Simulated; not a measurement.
## The (11-22) surface of hcp Be in its 1x1 cell, outermost plane spacing 0.96 Å in the ideal cut

Computed with PBE (plane waves to 420 eV, PAW).

Slab: 22 atoms, 9.6 Å thick at the start (thin: gaps and levels are the slab's own); k 10x9x1, smearing 0.1 eV, dipole-corrected; all atoms relaxed; start symmetry kept, larger cells not searched; no spin, no spin-orbit, no U.

The surface energy (mean of both faces) is 2.47 J/m^2. The surface energy before relaxation is 2.61 J/m². The work function of the top face is 4.80 eV and the energy released by relaxation is 0.29 eV. The cost is around 2.8 core-minutes (rough).
